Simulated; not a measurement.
Start of a relaxation of rock-salt TiN (1 1 1) on Si0.75Ge0.25, ordered (1 1 1), Al on 2 of 4 substrate sites at each interface (film strained to the substrate, started from cuts of the bulks and a machine-learned relaxation; slabs Ge8Al4Si28 and N28Ti28, which can lie off the formulas), prepared with a machine-learned potential:

```xyz
96
Lattice="7.8244 0.0000 0.0021 3.9120 6.7760 -0.0173 -3.7418 -2.0486 25.8904" Properties=species:S:1:pos:R:3 pbc="T T T"
Ge     2.1389     3.0002     1.9828
Ge     3.8908     6.0334     1.6597
Ge     5.8895     5.1946     4.9320
Ge     4.0488     1.9415     4.9577
Ge     5.8883     0.8034     8.1686
Ge     7.8299     4.1580     8.1720
Ge     1.9616     3.0792    11.5783
Ge     0.0104    -0.3166    11.3047
Al     6.1366     5.3856    15.0148
Al     3.8249     1.8519    14.9020
Si     6.3757     2.9555     1.3393
Si     7.4152     6.6863     1.8018
Al     5.7440     0.5875     1.0758
Al     8.3540     4.6138     1.0459
Si     4.1837     3.6754     0.9489
Si     1.5803     0.9196     0.9622
Si     9.7682     5.3133     4.9823
Si     7.8460     1.8338     4.9046
Si     1.9857     3.0318     4.3446
Si     3.9041     6.3373     4.1354
Si     7.7968     6.4466     4.1514
Si     6.0436     2.9835     3.8818
Si     1.9612     0.8102     8.1163
Si     3.9146     4.1776     8.1694
Si     5.8484     5.3117     7.3756
Si     3.9123     1.9459     7.3817
Si     7.8503     1.8997     7.2869
Si     9.8089     5.2959     7.3534
Si     5.8671     3.0825    11.3989
Si     3.8925    -0.3004    11.2408
Si     5.8516     0.8544    10.5830
Si     7.8100     4.1853    10.6028
Si     3.9342     4.1668    10.5491
Si     1.9616     0.8349    10.4944
Si     1.8994     5.7203    14.4435
Si    -0.0176     1.8187    14.5131
Si     1.8020     3.3273    14.4045
Si     0.1003    -0.3571    13.6952
Si     3.8634    -0.1746    13.5432
Si     5.8758     3.0148    13.7715
N      2.4612     3.1442    16.0380
N      7.2958     4.3126    16.2498
N      4.6759     5.2006    16.2543
N      5.7433    -0.6566    16.1979
N      2.8998     0.3343    16.1916
N      0.0987     1.3671    16.2163
N      5.0803     2.2269    16.2996
N      4.5991     0.6596    18.6567
N      1.7643     1.6578    18.6441
N      6.8473     2.6009    18.6138
N      4.0184     3.5700    18.6406
N      1.2696     4.5432    18.5786
N      2.3626    -1.2568    18.6543
N     -0.4394    -0.3123    18.6090
N      2.9236     4.8753    21.1230
N      4.0447    -0.9428    21.1271
N      1.2310     0.0343    21.1327
N      6.2721     0.9928    21.1347
N      3.4819     1.9610    21.1295
N      0.6834     2.9418    21.1223
N      5.7213     3.9020    21.1061
N      5.1627     2.2686    23.6343
N      2.3681     3.2736    23.6449
N      7.3936     4.2563    23.6356
N      0.6976    -1.5683    23.6475
N     -2.0979    -0.6154    23.7014
N      2.9165     0.3435    23.6359
N      0.1128     1.3459    23.6537
Ti     3.4515     1.9209    17.4886
Ti     0.6566     2.9960    17.2128
Ti     5.6982     3.8484    17.3516
Ti     2.9693     4.8572    17.2121
Ti     4.0436    -0.9362    17.3354
Ti     1.2431     0.0398    17.3412
Ti     6.2674     0.9943    17.3044
Ti    -2.0988    -0.6297    19.8447
Ti     2.9128     0.3408    19.8794
Ti     0.1111     1.3181    19.8407
Ti     5.1651     2.2788    19.8631
Ti     2.3448     3.2686    19.8449
Ti     7.4059     4.2200    19.8282
Ti     0.6794    -1.5828    19.8509
Ti     4.0426     3.5806    22.3229
Ti     1.2518     4.5723    22.3508
Ti     2.3650    -1.2518    22.3461
Ti    -0.4409    -0.2804    22.3751
Ti     4.6128     0.6537    22.3667
Ti     1.7898     1.6500    22.3383
Ti     6.8371     2.6069    22.3432
Ti    -1.5396     0.9946    24.9182
Ti     3.4460     1.9323    24.7190
Ti     0.6764     3.0066    24.7728
Ti     5.7188     3.8842    24.7128
Ti    -0.9098    -1.9235    24.8297
Ti     4.0199    -0.9137    24.8944
Ti     1.2482     0.0842    24.8115
```

These are PBE (plane waves to 420 eV, PAW) values and carry that method's errors. No spin–orbit coupling; the runs are not spin-polarised. Its k-point mesh 4×4×1, Fermi–Dirac width 0.05 eV.

Held fixed: cell quantities a, b, gamma; free forces relaxed under 0.04 eV/Å.

Problem. What does it relax into, and how much energy is released?

Solution. The energy falls by 1.286 eV, and the end has space group P1.

```xyz
96
Lattice="7.8241 -0.0002 -0.0685 3.9118 6.7759 -0.0639 -3.9752 -2.0921 25.7922" Properties=species:S:1:pos:R:3 pbc="T T T"
Ge     1.9135     3.3489     2.0667
Ge     3.6405     6.1913     1.2397
Ge     5.6520     5.0838     4.7765
Ge     4.0010     1.8381     4.8652
Ge     5.8267     0.7310     8.0270
Ge     7.7511     4.0644     7.9478
Ge     1.9428     2.9826    11.5433
Ge    -0.0108    -0.4295    11.1966
Al     6.0245     5.4219    14.9433
Al     3.6164     1.6882    14.8978
Si     6.3050     3.2486     1.1061
Si     7.2518     6.9976     2.0148
Al     5.4093     0.8674     1.1152
Al     8.2393     5.0076     0.9994
Si     3.9846     3.5726     0.9330
Si     1.5322     1.2166     1.0338
Si     9.6748     5.2369     4.7896
Si     7.7424     1.7532     4.6807
Si     1.9268     2.9323     4.3682
Si     3.7457     6.2883     3.8153
Si     7.6176     6.2957     4.1888
Si     5.9204     2.8946     3.6544
Si     1.8742     0.7257     7.9659
Si     3.7934     4.0922     8.0789
Si     5.7097     5.1938     7.2350
Si     3.8545     1.8752     7.2781
Si     7.7512     1.7999     7.0699
Si     9.7195     5.2461     7.1650
Si     5.8304     2.9807    11.2081
Si     3.8470    -0.3955    11.0042
Si     5.8330     0.7480    10.4097
Si     7.8077     4.0583    10.4163
Si     3.8461     4.0460    10.4426
Si     1.9050     0.7981    10.3686
Si     1.7416     5.7044    14.3557
Si    -0.2051     1.7110    14.4346
Si     1.5201     3.3470    14.2894
Si    -0.0022    -0.4810    13.5773
Si     3.7414    -0.2023    13.3017
Si     5.6591     2.8892    13.5737
N      2.2735     3.0979    15.9291
N      7.1589     4.2463    16.0962
N      4.5022     5.1674    16.1516
N      5.5623    -0.7013    16.0817
N      2.7390     0.2862    16.1120
N     -0.0986     1.3210    16.1612
N      4.9134     2.1841    16.2091
N      4.4336     0.6199    18.5372
N      1.6056     1.6147    18.5390
N      6.6693     2.5704    18.4680
N      3.8749     3.5486    18.5121
N      1.0995     4.5087    18.4853
N      2.2015    -1.2860    18.5594
N     -0.6005    -0.3341    18.5348
N      2.7766     4.8519    20.9923
N      3.8975    -0.9700    21.0026
N      1.0875    -0.0001    21.0275
N      6.1294     0.9644    20.9787
N      3.3374     1.9423    20.9919
N      0.5313     2.9076    21.0121
N      5.5763     3.8765    20.9668
N      5.0363     2.2629    23.4552
N      2.2416     3.2606    23.5240
N      7.2817     4.2101    23.4219
N      0.5698    -1.5922    23.5239
N     -2.2309    -0.6483    23.5553
N      2.7997     0.3144    23.4748
N     -0.0325     1.3166    23.4870
Ti     3.2678     1.9117    17.4069
Ti     0.4763     2.9518    17.2286
Ti     5.5272     3.8065    17.2155
Ti     2.8389     4.8217    17.1780
Ti     3.8702    -0.9841    17.2602
Ti     1.0621     0.0222    17.2767
Ti     6.0708     0.9543    17.1643
Ti    -2.2628    -0.6692    19.7664
Ti     2.7588     0.3252    19.7713
Ti    -0.0159     1.2857    19.7481
Ti     4.9977     2.2569    19.7244
Ti     2.1917     3.2315    19.7393
Ti     7.2464     4.1942    19.6806
Ti     0.5306    -1.6358    19.7655
Ti     3.9004     3.5549    22.2308
Ti     1.1229     4.5112    22.2795
Ti     2.2263    -1.2759    22.2731
Ti    -0.5679    -0.3173    22.3158
Ti     4.4595     0.6500    22.2479
Ti     1.6730     1.6382    22.2444
Ti     6.6899     2.5926    22.2197
Ti    -1.7080     0.9653    24.7559
Ti     3.3425     1.9354    24.5538
Ti     0.5490     2.9174    24.6692
Ti     5.6215     3.9026    24.5787
Ti    -1.0462    -1.9202    24.7743
Ti     3.9103    -0.9838    24.6868
Ti     1.1289     0.0899    24.6450
```
